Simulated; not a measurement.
**Response to strain in BN**

Base system: BN in the zinc blende structure (space group F-43m, No. 216; a = 3.625 Å). Axes: x, y, z lie along the cube axes.

Strains are applied to the cell and any free atomic positions relax; under biaxial strain the out-of-plane vector relaxes too.

Computed with Kohn–Sham DFT with the PBE functional, run with PAW and 420 eV plane waves, spin-orbit coupling left out.

Notes on the quantities. energy relative to the base: free energy F.

```csv
"biaxial strain, plane normal [001], relaxed out of plane (%)",energy relative to the base (meV/atom)
-3,31.1
-2.5,21.4
-2,13.5
-1.5,7.5
-1,3.3
-0.5,?
0,0.0
```

Fit ΔE = Aε² + Bε³ (ε in %) to the rows shown and predict the withheld row.

Least squares on the printed values gives A = 3.22 and B = -0.078 meV/atom (largest residual 0.0 meV/atom); this predicts 0.8 meV/atom, and the run gives 0.8 meV/atom, in agreement.

No phonon test of stability was made.
